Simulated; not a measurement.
For Te₃As₂ (40 atoms in the cell; start mp-9897; C2/m, No. 12, once relaxed with PBEsol), PBEsol (plane waves, PAW) gives:

| Item | Value |
|---|---|
| cohesive energy | 3.07 eV/atom |
| band gap | 0.20 eV |

### Question
What does r²SCAN+rVV10 (PAW) give for the same quantities?

### Answer

- cohesive energy: 2.72 eV/atom (shrinks by 0.35 eV/atom)
- band gap: 0.43 eV (goes up by 0.23 eV)

Changes are worked out from the printed values.

Each level is at its own relaxed cell, on a 4 × 2 × 4 k-mesh. The r²SCAN+rVV10 cell has the space group P2₁/m (No. 11), not the C2/m of the PBEsol cell.

Levels without +SOC leave out spin–orbit coupling, which shifts energies and cells of such heavy elements.

Levels without +SOC have no spin–orbit coupling; where heavier elements are present it shifts gaps, mostly down, and can invert bands. Density-functional gaps are differences of (generalised) Kohn–Sham levels.

Caveats: the relaxation could not lower the start's symmetry, so the cell can be a saddle point above a distorted one (PBEsol, r²SCAN+rVV10). The program's density-functional and Hartree–Fock values are scalar-relativistic unless marked +SOC, with PAW data made under PBE.

A start named mp-… is a Materials Project structure, which need not be a measured phase.
